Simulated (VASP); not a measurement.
Lattice constant a of zinc-blende II-VI compounds: PBEsol against PBE

VASP (plane waves, PAW); cells keep the symmetry of their structure type. Static lattice, each level at its own minimum.

Here x stands for PBE a and y for PBEsol less PBE.

| solid | PBE a (Å) | PBEsol less PBE (Å) | cut-off (eV) |
|---|---|---|---|
| BeS | 4.877 | -0.036 | 520 |
| ZnS | 5.448 | -0.087 | 520 |
| BeTe | 5.668 | -0.056 | 520 |
| ZnSe | 5.740 | -0.098 | 520 |
| CdS | 5.938 | -0.101 | 520 |
| HgS | 6.003 | -0.113 | 520 |
| HgSe | 6.271 | -0.125 | 520 |
| MgTe | 6.508 | ? | 520 |

Q: Using a straight line, estimate the missing y at x = 6.508 from the other rows, showing the fit.

A: With u = x - 5.7, the rows have u = -0.8230, -0.2520, -0.0320, 0.0400, 0.2380, 0.3030, 0.5710. Means: u 0.0064286, y -0.0880. About the means, the sum of products is -0.076268 and the sum of squares of u is 1.2177; the slope is their ratio. Least squares gives y = -0.0876 - 0.06263·u. Residuals (row less fit): 0.0001, -0.0152, 0.0296, -0.0079, 0.0015, -0.0064, -0.0016; standard error 0.0156 (degrees of freedom: 5). The slope is -0.0626 with a standard error of 0.014. At the withheld row, u = 0.8080, so y = -0.0876 - 0.06263 × 0.8080 = -0.1382 Å. The calculation gives -0.067 Å, 0.0712 Å above the prediction (80.0 % of the range of y in the table). The row lies outside the fitted rows, so this is an extrapolation. From the scatter of the fitted rows alone, a prediction at this place has a standard error of 0.0201 Å, so the miss is 3.5 times that.

CdS is here a metastable form; wurtzite is the usual one. HgS is here metacinnabar; cinnabar is the stable form. MgTe stands in this structure, whereas wurtzite is the usual form. The rows are a random draw from the solids of this series computed here; series whose standard error about the line passes 12 to 30 % of the range of y, or with no trend, aren't shown in this form.
